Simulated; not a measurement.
**PtS2 (1×1) on MoTe2 (1×1), started at antiparallel, shifted by (2/3,1/3) (MoTe2 trigonal-prismatic (1H); PtS2 octahedral (1T); facing atoms over hollows or bridges; layers strained to one cell)**

Values marked by level come from PBE+D3(BJ) (plane waves to 420 eV, PAW); PBE+D3(BJ) with spin-orbit coupling (plane waves to 420 eV, PAW); HSE06 (plane waves to 420 eV, PAW). Geometries and values that name no level are of the first. Values not marked SOC have no spin–orbit coupling; the runs are not spin-polarised. Its k-point mesh 9×9×1, Fermi–Dirac width 0.01 eV. HSE06 ran on meshes of its own (9×9×1); its edges and gaps are taken over the mesh and over extra points off it, mostly where PBE has its edges. A dipole correction is on.

The gap between facing atomic planes is 3.00 Å. The step of the vacuum level across the stack (top less bottom) is +0.29 eV and the in-plane strain of PtS2 against the same sheet relaxed alone comes out as -1.1 %. The interaction energy of the frozen layers comes out as -31.7 meV/Å² and the interaction energy without the D3 term at this geometry is +6.3 meV/Å². The PBE gap over the mesh and listed points off it is 0.55 eV, indirect (lowest direct gap 0.85 eV). The valence and conduction edges under the vacuum level of the lower face is 4.83 and 4.27 eV. The HSE06 gap at the same geometry comes out as 0.91 eV. The PBE+SOC gap at the same geometry is 0.42 eV, the valence and conduction offsets, upper less lower, from the shift of the potential inside the sheets is -1.25 and -0.59 eV and the pair of offsets from the separate layers' vacuum levels is -1.52 and -0.86 eV. The alignment is type II (staggered).

```yaml
crystal:
  lattice:
    - [3.50361, 0.00000, 0.00000]
    - [-1.75181, 3.03422, 0.00000]
    - [0.00000, 0.00000, 27.18000]
  atoms:
    - { symbol: Te, position: [0.66667, 0.33333, 0.33205] }
    - { symbol: Mo, position: [0.33333, 0.66667, 0.39891] }
    - { symbol: Te, position: [0.66667, 0.33333, 0.46561] }
    - { symbol: S, position: [0.00000, 0.00000, 0.57602] }
    - { symbol: Pt, position: [0.66667, 0.33333, 0.62244] }
    - { symbol: S, position: [0.33333, 0.66667, 0.66899] }
```
